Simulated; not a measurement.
A stack in vacuum: 3 layers of AlN-ML, started at antiparallel, shifted by (1/3,2/3) (facing N atop N, which symmetry holds and which is mostly a maximum against sliding; AlN-ML a predicted or substrate-bound sheet, here free).

Method: PBE+D3(BJ) (plane waves to 420 eV, PAW). Spin–orbit coupling is left out; PBE gaps are too small against experiment. Its k-point mesh 12×12×1, Fermi–Dirac width 0.01 eV. A dipole correction is on.

Question: Predict its spacing and gap.

Answer: gap between facing atomic planes: 3.72, 3.72 Å
step of the vacuum level across the stack (top less bottom): 0.00 eV
PBE gap over the mesh and listed points off it: 2.00 eV, indirect (lowest direct gap 3.01 eV)
valence and conduction edges under the vacuum level of the lower face: 5.09 and 3.10 eV
